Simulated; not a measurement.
Consider a 32-atom cell of (Al,Ga)As started in the zinc blende structure, site fractions Al 0.625, Ga 0.375, short-range order -0.02 in the first shell of the mixed sites (0 is random, a negative value favours unlike neighbours), space group P1 at the end. Its start:

```xyz
32
Lattice="-5.7377 5.7377 5.7377 5.7377 -5.7377 5.7377 5.7377 5.7377 -5.7377" Properties=species:S:1:pos:R:3 pbc="T T T"
Al     5.7377     2.8691    -2.8680
Al     5.7371     0.0004     0.0004
Al     5.7377    -2.8692     2.8680
Ga     2.8676     5.7372    -2.8701
Ga    -0.0010    -0.0008    -0.0011
Ga     2.8698     2.8696    -0.0012
Al     2.8700    -0.0013     2.8700
Al     5.7377     2.8679     2.8692
Al     2.8687    -2.8688     5.7386
Al    -0.0004     5.7376     0.0002
Ga    -0.0004     2.8710     2.8685
Ga     2.8689     5.7378     2.8689
Al     0.0015    -0.0008     5.7385
Al     2.8689     2.8681     5.7374
Al    -2.8683     5.7383     2.8688
Ga    -2.8699     2.8701     5.7387
As     1.4341    -1.4341     4.3029
As     7.1705     1.4365     1.4325
As     1.4316     4.3033    -1.4338
As    -1.4326     1.4322     4.3050
As     1.4358     1.4326     1.4365
As     4.3058     4.3037     1.4344
As     4.3032     1.4348     4.3031
As    -4.3032     4.3032     4.3003
As    -1.4361     4.3048     1.4326
As     1.4317     7.1718     1.4341
As     1.4347     4.3031     4.3062
As     4.3035    -4.3004     4.3034
As     1.4341     1.4345     7.1722
As     4.3035     4.3006    -4.3031
As     4.3051     1.4322    -1.4364
As     4.3051    -1.4325     1.4363
```

The mixing enthalpy is taken against the end members in the zinc blende type, relaxed in the same cell and mesh.

The numbers are results of PBE (plane waves to 420 eV, PAW), not measurements. Spin–orbit coupling is left out; PBE gaps are too small against experiment. Its k-point mesh 3×3×3, Fermi–Dirac width 0.01 eV.

| end member | weight | volume per atom (Å³) | PBE gap (eV) |
|---|---|---|---|
| AlAs | 0.625 | 23.52 | 1.51 |
| GaAs | 0.375 | 23.70 | 0.16 |

Q: Predict the alloy's volume, bond lengths, mixing enthalpy and gap.

A: 
```
Quantity                                                                                               Result
----------------------------------------------------------  -------------------------------------------------
volume per atom                                                                                      23.57 Å³
Al–As bonds                                                      2.480 Å on average, from 2.479 to 2.482 (40)
As–Ga bonds                                                      2.488 Å on average, from 2.486 to 2.491 (24)
mixing enthalpy per site of the mixed sublattice                                                        5 meV
departure of the mean lattice parameter from Vegard's line  under 0.15 %, inside the noise of the relaxations
PBE gap over the mesh and listed points off it                                                        1.13 eV
```
